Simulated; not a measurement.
Consider a (110) superlattice of 7 layers of MgSe and 7 of KF (both in the rock salt type), in-plane lattice that of BaO; the cell holds Mg7Se7K7F7. Offsets are the edge of KF less that of MgSe.

Values marked by level come from PBE (plane waves to 420 eV, PAW); HSE06 (plane waves to 420 eV, PAW). Geometries and values that name no level are of the first. No spin–orbit coupling; PBE gaps are too small against experiment. Its k-point mesh 6×4×1, Fermi–Dirac width 0.01 eV. HSE06 ran on meshes of its own (5×4×5); its edges and gaps are taken over the mesh and over extra points off it, mostly where PBE has its edges.

Question: Predict its period, gap and band alignment.

Answer: 
| Property | Value |
|---|---|
| period | 26.98 Å |
| in-plane lattice vector | 3.941 Å |
| strain of bulk MgSe held on this lattice, in plane and along the normal | +1.20 %, then -0.61 % |
| strain of bulk KF held on this lattice, in plane and along the normal | +2.84 %, then -1.93 % |
| PBE gap of the superlattice over the mesh and listed points off it | 1.66 eV |
| valence offset, KF less MgSe (PBE) | -4.01 eV |
| conduction offset, KF less MgSe (PBE) | +0.07 eV |
| alignment (PBE) | type I (straddling) |
| valence offset, KF less MgSe (HSE06 edges on the PBE line-up) | -5.01 eV |
| conduction offset, KF less MgSe (HSE06 edges on the PBE line-up) | +0.20 eV |
| alignment (HSE06 edges on the PBE line-up) | type I (straddling) |
